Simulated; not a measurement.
For HgTe (P3₁21, No. 152, 6 atoms in the cell; start mp-358; a measured phase of this formula has another space group), PBE (plane waves, PAW) gives:

```
Property                  Result
------------------  ------------
lattice constant a       4.741 Å
c axis length           10.403 Å
cohesive energy     1.41 eV/atom
```

Q: What does r²SCAN (plane waves, PAW) give for the same quantities?

A: 
- lattice constant a: 4.676 Å (shrinks by 1.4 %)
- lattice parameter c: 10.384 Å (decreases by 0.2 %)
- cohesive energy: 1.53 eV/atom (increases by 0.12 eV/atom)

Changes are worked out from the printed values.

Unless a cell is named, each level is at its own relaxed cell (PBE 33.75, r²SCAN 32.76 Å³/atom).

Levels without +SOC leave out spin–orbit coupling, which shifts energies and cells of such heavy elements.

Caveats: the relaxation could not lower the start's symmetry, so the cell can be a saddle point above a distorted one (PBE, r²SCAN). The program's density-functional and Hartree–Fock values are scalar-relativistic unless marked +SOC, with PAW data made under PBE.

A start named mp-… is a Materials Project structure, which need not be a measured phase.
